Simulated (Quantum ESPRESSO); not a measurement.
Quantum ESPRESSO run on Zn₃Ni₂₀B₆ (Fm-3m, 29 atoms in the cell): self-consistent single point.

Level of theory: PBEsol, PSlibrary PAW (PBE) pseudopotentials (plane waves; Quantum ESPRESSO).

The change in words: lattice scaled by 1.015; ecutwfc: 50 Ry → 30 Ry; ecutrho: 350 Ry → 210 Ry. Reference geometry:
```
CELL_PARAMETERS angstrom
      0.00000     5.19559     5.19559
      5.19559     0.00000     5.19559
      5.19559     5.19559     0.00000
ATOMIC_POSITIONS crystal
  Zn 0.25000 0.25000 0.25000
  Zn 0.75000 0.75000 0.75000
  Zn 0.00000 0.00000 0.00000
  Ni 0.00000 0.00000 0.66180
  Ni 0.00000 0.00000 0.33820
  Ni 0.66180 0.33820 0.00000
  Ni 0.33820 0.66180 0.00000
  Ni 0.66180 0.00000 0.00000
  Ni 0.33820 0.00000 0.00000
  Ni 0.00000 0.66180 0.33820
  Ni 0.00000 0.33820 0.66180
  Ni 0.00000 0.66180 0.00000
  Ni 0.00000 0.33820 0.00000
  Ni 0.33820 0.00000 0.66180
  Ni 0.66180 0.00000 0.33820
  Ni 0.38304 0.85088 0.38304
  Ni 0.61696 0.14912 0.61696
  Ni 0.61696 0.61696 0.61696
  Ni 0.38304 0.38304 0.38304
  Ni 0.85088 0.38304 0.38304
  Ni 0.14912 0.61696 0.61696
  Ni 0.61696 0.61696 0.14912
  Ni 0.38304 0.38304 0.85088
  B  0.72520 0.72520 0.27480
  B  0.27480 0.27480 0.72520
  B  0.27480 0.72520 0.72520
  B  0.72520 0.27480 0.27480
  B  0.72520 0.27480 0.72520
  B  0.27480 0.72520 0.27480
```

Reference input (self-consistent single point, DFT, PBEsol, plane waves, PSlibrary PAW (PBE) pseudopotentials): ecutwfc = 50 Ry; ecutrho = 350 Ry; occupations = smearing; smearing = gauss; degauss = 0.0147 Ry; input_dft = pbesol; K_POINTS = automatic 3 3 3 0 0 0; conv_thr = 1e-10 Ry; mixing_beta = 0.3. This run's input differs from it in these lines:

```diff
@@ -10,7 +10,7 @@
  ibrav = 0
- celldm(1) = 13.8850912155
+ celldm(1) = 14.0933679846
  nat = 29
  ntyp = 3
- ecutwfc = 50
- ecutrho = 350
+ ecutwfc = 30
+ ecutrho = 210
  occupations = 'smearing'
```

The program printed (abridged):

```
     Self-consistent Calculation

     iteration #  1     ecut=    30.00 Ry     beta= 0.30

     Threshold (ethr) on eigenvalues was too large:
     Diagonalizing with lowered threshold

     total energy              =   -4453.13616484 Ry
     estimated scf accuracy    <       0.98237996 Ry

     iteration #  2     ecut=    30.00 Ry     beta= 0.30

     total energy              =   -4453.23521510 Ry
     estimated scf accuracy    <       0.49544811 Ry

     iteration #  3     ecut=    30.00 Ry     beta= 0.30

     total energy              =   -4453.19379808 Ry
     estimated scf accuracy    <       2.84341838 Ry

   [... 12 blocks of this kind left out ...]

     iteration # 16     ecut=    30.00 Ry     beta= 0.30

     total energy              =   -4453.34579758 Ry
     estimated scf accuracy    <          1.2E-10 Ry

     iteration # 17     ecut=    30.00 Ry     beta= 0.30
     End of self-consistent calculation

   [... 16 lines left out ...]

   [... 16 lines left out ...]

     the Fermi energy is    13.0737 ev

!    total energy              =   -4453.34579759 Ry
     estimated scf accuracy    <          8.4E-12 Ry
     smearing contrib. (-TS)   =      -0.02325498 Ry
     internal energy E=F+TS    =   -4453.32254261 Ry

     convergence has been achieved in  17 iterations

     Forces acting on atoms (cartesian axes, Ry/au):

     atom    1 type  1   force =     0.00000000    0.00000000    0.00000000
     atom    2 type  1   force =    -0.00000000    0.00000000    0.00000000
     atom    3 type  1   force =     0.00000000    0.00000000    0.00000000
     atom    4 type  2   force =     0.00236144    0.00236144   -0.00000000
   [... lines left out ...]

     Total force =     0.016231     Total SCF correction =     0.000010

          total   stress  (Ry/bohr**3)                   (kbar)     P=     -335.21
  -0.00227869   0.00000000   0.00000000         -335.21        0.00        0.00
   0.00000000  -0.00227869   0.00000000            0.00     -335.21        0.00
   0.00000000   0.00000000  -0.00227869            0.00        0.00     -335.21

   JOB DONE.
```

The run converged in 17 iterations. Against the reference run the free energy rises by 213 meV/atom, the pressure goes from -1.82 to -33.52 GPa and the largest force goes from 0.035 to 0.101 eV/Å. These differences mix two changes: stretching the lattice and lowering the cutoff. At 30 Ry the basis is too small for these PAW files, so most of the rise in energy and of the negative pressure is basis-set error (Pulay stress for the pressure), not the response of the material to the stretch.

The starting cell comes from a database of computed structures (which also holds hypothetical and non-ambient phases and stackings), without a prior relaxation at this level. For this run, on top of that: lattice scaled by 1.015. Spin polarisation is off.

Cost on one core of a shared machine: roughly 5 min.
